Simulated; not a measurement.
MgI2 on Bi2Se3 (MgI2 octahedral (1T); the planes next to the gap being Se below and I above; facing atoms over hollows or bridges; layers strained to one cell), space group P3m1.

```xyz
8
Lattice="4.1256 0.0000 0.0000 -2.0628 3.5728 0.0000 0.0000 0.0000 31.9000" Properties=species:S:1:pos:R:3 pbc="T T T"
Se     0.0000     2.3819     8.7856
Bi     2.0628     1.1909    10.3774
Se     0.0000     0.0000    12.3543
Bi     0.0000     2.3819    14.3312
Se     2.0628     1.1909    15.9236
I      0.0000     2.3819    20.0748
Mg     0.0000     0.0000    21.7760
I      2.0628     1.1909    23.4771
```

Calculation: PBE (plane waves to 420 eV, PAW). Scalar-relativistic, without spin–orbit coupling; with elements this heavy it can move edges by tenths of an eV. Its k-point mesh 9×9×1, Fermi–Dirac width 0.01 eV. A dipole correction is on. The atoms were relaxed in a fixed cell without a dispersion term, which leaves the gap between the layers too wide.

Q: List the levels next to the gap at Γ of this cell's own (folded) zone, from the top of the valence band (the table ends after a fixed count of bands, which can cut a degenerate set).

A: 
```csv
band,E − E_v (eV)
v4,-0.553
v3,-0.411
v2,-0.411
v1,-0.306
c1,1.009
c2,2.243
c3,2.243
c4,2.729
```
